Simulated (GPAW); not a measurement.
Input and output of a self-consistent single point for Sb2Pt (Pa-3, 12 atoms in the cell) (GPAW).

Method of the run: PBE, GPAW PAW datasets PBE (gpaw-data 1.0.1) (plane waves; GPAW 25.7.0).

```
CELL_PARAMETERS angstrom
      6.34767     0.00000     0.00000
      0.00000     6.34767     0.00000
      0.00000     0.00000     6.34767
ATOMIC_POSITIONS crystal
  Sb 0.37525 0.12475 0.87525
  Sb 0.62475 0.87525 0.12475
  Sb 0.12475 0.87525 0.37525
  Sb 0.87525 0.12475 0.62475
  Sb 0.87525 0.37525 0.12475
  Sb 0.12475 0.62475 0.87525
  Sb 0.62475 0.62475 0.62475
  Sb 0.37525 0.37525 0.37525
  Pt 0.00000 0.50000 0.50000
  Pt 0.50000 0.50000 0.00000
  Pt 0.50000 0.00000 0.50000
  Pt 0.00000 0.00000 0.00000
```

Reference input (self-consistent single point, DFT PBE, plane waves, GPAW PAW datasets PBE (gpaw-data 1.0.1)): mode = pw; ecut = 600 eV; xc = PBE; kpts = 4 4 4; mesh shift (steps) = 0 0 0; occupations.name = methfessel-paxton; occupations.width = 0.1 eV; occupations.order = 0; nbands = -16; convergence.density = 1e-05 e/electron; symmetry.symmorphic = false; symmetry.tolerance = 0.0005. This run's input differs from it in these lines:

```diff
@@ -25,3 +25,3 @@
             kpts={'size': (4, 4, 4), 'gamma': True},
-            occupations={'name': 'methfessel-paxton', 'width': 0.1, 'order': 0},
+            occupations={'name': 'improved-tetrahedron-method'},
             nbands=-16,
```

The program printed (abridged):

```
     iter     time        total  log10-change:
                         energy   eigst   dens
iter:   1 --:--:--   -67.392336
iter:   2 --:--:--   -67.672133   -0.17  -1.50
iter:   3 --:--:--   -71.497718   -0.76  -1.49
iter:   4 --:--:--   -66.872816   -1.27  -1.38
iter:   5 --:--:--   -65.839498   -1.46  -1.56
iter:   6 --:--:--   -65.846147   -2.72  -2.25
iter:   7 --:--:--   -65.886481c  -3.01  -2.36
iter:   8 --:--:--   -65.846967c  -2.76  -2.45
iter:   9 --:--:--   -65.856614c  -3.47  -3.06
iter:  10 --:--:--   -65.842215c  -3.61  -2.85
iter:  11 --:--:--   -65.842062c  -4.31  -3.28
iter:  12 --:--:--   -65.841753c  -4.86  -3.36
iter:  13 --:--:--   -65.841833c  -5.81  -3.68
iter:  14 --:--:--   -65.841753c  -5.81  -3.67
iter:  15 --:--:--   -65.842175c  -5.05  -3.72
iter:  16 --:--:--   -65.841775c  -5.36  -3.58
iter:  17 --:--:--   -65.841805c  -6.78  -4.63
iter:  18 --:--:--   -65.841797c  -7.56c -4.80
iter:  19 --:--:--   -65.841812c  -7.69c -4.69
iter:  20 --:--:--   -65.841809c  -8.53c -4.81
iter:  21 --:--:--   -65.841813c  -7.99c -4.73
iter:  22 --:--:--   -65.841815c  -8.42c -5.01c
Converged after 22 iterations.

Dipole moment: (-0.000007, -0.000007, -0.000007) |e|*Ang

Energy contributions relative to reference atoms: (reference = -3411753.917053)

Kinetic:        +38.993521
Potential:      -38.755189
External:        +0.000000
XC:             -65.199251
Entropy (-ST):   +0.000000
Local:           -0.880896
SIC:             +0.000000
--------------------------
Free energy:    -65.841815
Extrapolated:   -65.841815

Showing only first 2 kpts
 Kpt  Band  Eigenvalues  Occupancy
  0    90      9.32013    2.00000
  0    91      9.32013    2.05630
  0    92      9.94520    0.03588
  0    93      9.94520    0.01854

  1    90      9.02236    2.00000
  1    91      9.98955    1.97406
  1    92     10.16670    0.00078
  1    93     10.21037    0.00094

Fermi level: 9.98278

No gap
   [... lines left out ...]
  6 Sb    0.06861    0.06861    0.06861
  7 Sb   -0.06861   -0.06861   -0.06861
  8 Pt   -0.00000    0.00000   -0.00000
  9 Pt    0.00000   -0.00000    0.00000
 10 Pt   -0.00000    0.00000   -0.00000
 11 Pt    0.00000   -0.00000    0.00000

Stress tensor:
    -0.075479     0.000000     0.000000
     0.000000    -0.075479     0.000000
     0.000000     0.000000    -0.075479
Stress (GPa, Voigt): [-12.0931 -12.0931 -12.0931   0.       0.       0.    ]
```

The run converged in 22 iterations. GPAW prints stress with tension positive. Against the reference run the free energy stays essentially unchanged (within 1 meV/atom), the pressure goes from 12.20 to 12.09 GPa and the largest force goes from 0.152 to 0.119 eV/Å.

The starting cell comes from a database of computed structures (which also holds hypothetical and non-ambient phases and stackings), without a prior relaxation at this level. Its lattice was rescaled by a random factor within 2.5 % of one. Spin polarisation is off. With a pressure of about 12 GPa the cell is away from its equilibrium volume at this level.

Cost on one core of a shared machine: roughly 3 min.
